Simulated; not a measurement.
Unnamed-code run on MnRh (P4mm, 2 atoms in the cell): self-consistent single point.

Level of theory: PBEsol, default PAW files made with PBE (plane waves; the unnamed code).

The change in words: lattice scaled by 0.98; basis.ecutrho_ratio: default → 3. Reference geometry:
```yaml
crystal:
  lattice:
    - [3.03657, 0.00000, 0.00000]
    - [0.00000, 3.03657, 0.00000]
    - [0.00000, 0.00000, 3.03657]
  atoms:
    - { symbol: Mn, position: [0.00000, 0.00000, 0.01647], spin: 4.0 }
    - { symbol: Rh, position: [0.50000, 0.50000, 0.50000], spin: 1.0 }
```
(The spins are starting values, not results.)

Reference input (self-consistent single point, DFT, PBEsol, plane waves, default PAW files made with PBE): basis.ecutwfc = 30.9 Ry; kpoints.mp_grid.grid = 9 9 9; hamiltonian.xc = pbesol; hamiltonian.pseudopotentials = {kind: paw} (the program's default PAW files); magnetization.spin_polarized = true; scf.occupations.method = gaussian; scf.occupations.width = 0.0073 Ry. This run's input differs from it in these lines:

Unnamed-code input:
```diff
@@ -2,5 +2,5 @@
   lattice:
-    - [3.03657200, 0.00000000, 0.00000000]
-    - [0.00000000, 3.03657200, 0.00000000]
-    - [0.00000000, 0.00000000, 3.03657200]
+    - [2.97584100, 0.00000000, 0.00000000]
+    - [0.00000000, 2.97584100, 0.00000000]
+    - [0.00000000, 0.00000000, 2.97584100]
   atoms:
@@ -10,2 +10,3 @@
   ecutwfc: 30.9 Ry
+  ecutrho_ratio: 3
 kpoints:
```

Log, with long lists cut:

```
SCF iter   1: F=—  HF=-10208.661435 eV  |F-HF|=—  |Δ(HF+E_count)|=         —  Δρ=8.13e-2 (↑8.13e-2 ↓5.38e-2)  dr2=3.23e0  dr2_m=4.24e-1  M=3.901 μB ∫|m|=3.913 μB  β_m=0.30  ethr=3.10e-3  ⟨swp⟩=4.6  Hψ=12909  notcnv=0
Mixer restart at iter 1: flushing history
all-band conjugate gradients solve this SCF's bands
preconditioner: auto → none
   [... lines left out ...]
SCF iter  10: F=—  HF=-10207.633898 eV  |F-HF|=—  |Δ(HF+E_count)|=   1.36e-7  Δρ=6.68e-6 (↑6.68e-6 ↓5.96e-6)  dr2=5.60e-8  dr2_m=4.00e-10  M=4.020 μB ∫|m|=4.061 μB  β_m=0.86  ethr=4.49e-9  ⟨swp⟩=2.1  Hψ=4625  notcnv=0  defer=230
SCF iter  11: F=-10207.633898 eV  HF=-10207.633898 eV  |F-HF|=1.84e-8  |Δ(HF+E_count)|=   1.13e-8  Δρ=4.59e-6 (↑2.72e-6 ↓4.59e-6)  dr2=1.99e-8  dr2_m=2.61e-10  M=4.020 μB ∫|m|=4.061 μB  ethr=1.75e-10  ⟨swp⟩=6.0  Hψ=12866  notcnv=0
SCF 1 converged in 11 iterations: F = -10207.633898 eV  dr2 = 1.99e-8
Magnetization: 4.0205 μB (18.0102 up, 13.9898 down)
Absolute magnetization: 4.0609 μB (∫|ρ↑−ρ↓|, with the PAW one-centre terms)
Spin contamination: 0.0927 ħ² per cell (⟨S²⟩ above its minimum at these occupations)
Per-site moments (μB) at R_I (Å): [(3.3154421664478906, 1.051535762271669), (0.5638044488782762, 1.051535762271669)]
Free energy (F): -10207.633898 eV
Internal energy: -10207.625108 eV  (E = F + TS)
E sigma→0 (E₀):  -10207.629503 eV
Entropy (-TS):   -0.008790 eV (-4.395 meV/atom)
Fermi energy:    19.867937 eV
--- Forces (eV/Å), atoms counted from 1 ---
  atom   1  Mn    -0.00000000     0.00000000    -0.36106834
  atom   2  Rh     0.00000000     0.00000000     0.36107671
--- Stress (GPa, compression-positive) ---
   [... lines left out ...]
        0.000000       0.000000       2.618219
  P = ⅓ Tr σ = 2.7551 GPa (27.551 kbar)
  The stress holds the Pulay correction, which leaves out the density cutoff's part. Without it, at fixed plane waves, as pw.x and ABINIT print it …
settings of this run that can trade accuracy for cost: basis.ecutrho_ratio < 4. Do not mix this run's numbers with those of runs without the same settings …
```

The run converged in 11 iterations. Against the reference run the free energy goes down by 17.7 meV/atom, the pressure goes from -8.87 to 2.76 GPa, the largest force goes from 0.283 to 0.361 eV/Å and the size of the net moment hardly changes (2.04 to 2.01 μB/atom). The full log also holds: “WARN basis.ecutrho_ratio = 3 (ecutrho = 1261.2477525015438 eV) is below the records' recommended cutoff”.

The starting cell comes from a database of computed structures (which also holds hypothetical and non-ambient phases and stackings), without a prior relaxation at this level. Its lattice was rescaled by up to half a per cent. One atom was moved a little off its site on purpose. For this run, on top of that: lattice scaled by 0.98. The magnetic order is the one reached from the typed start; others were not searched systematically. The unnamed code's pressure includes its estimate of the finite-basis (Pulay) stress. The cutoff lies below the one recommended for these files.
